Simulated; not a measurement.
Band offsets of ZnSe less GaAs at a (110) junction, both in the zinc blende type on the lattice of InP, plain interfaces, from a 7/7 superlattice relaxed at PBE. Every level ran on that geometry; hybrids on coarser meshes.

Levels used, each named beside its values: PBE (plane waves to 420 eV, PAW); HSE06 (plane waves to 420 eV, PAW); HSE06 with spin-orbit coupling (plane waves to 420 eV, PAW). Geometries and values that name no level are of the first. Values not marked SOC have no spin–orbit coupling; PBE gaps are too small against experiment. Its k-point mesh 7×5×1, Fermi–Dirac width 0.01 eV. HSE06 ran on meshes of its own (5×4×5, 4×3×1, 4×3×4); its edges and gaps are taken over the mesh and over extra points off it, mostly where PBE has its edges.

```csv
level,valence offset (eV),conduction offset (eV),alignment
HSE06,-0.98,+0.50,type I
HSE06+SOC,-0.96,+0.49,type I
```

Why is there no PBE row?

PBE closes the gap, or all but closes it, in a layer or in the superlattice, so band counts don't tell its edges and its line-up can't be trusted.
